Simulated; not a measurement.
The parent structure is Pd in the fcc (Cu type) structure (space group Fm-3m, No. 225; a = 3.9455 Å; relaxed with 0.1 eV smearing). Axes: x, y, z lie along the cube axes.

Computed with DFT with PBE, PAW potentials and a 420 eV plane-wave cutoff, scalar-relativistic without spin-orbit coupling.

One thing is altered: compressive biaxial strain of 1.50 % in the plane normal to [001], as in epitaxy on a mismatched substrate; the out-of-plane cell vector and the atoms relax.

**Question.** How does this affect the energy relative to the base?

**Answer.** The energy rises by 3.2 meV/atom.

**Question.** How does this affect the ratio −ε⊥/ε∥?

**Answer.** The ratio −ε⊥/ε∥ is 1.46.

Stability against distortions was not tested. All final runs are without spin polarisation.
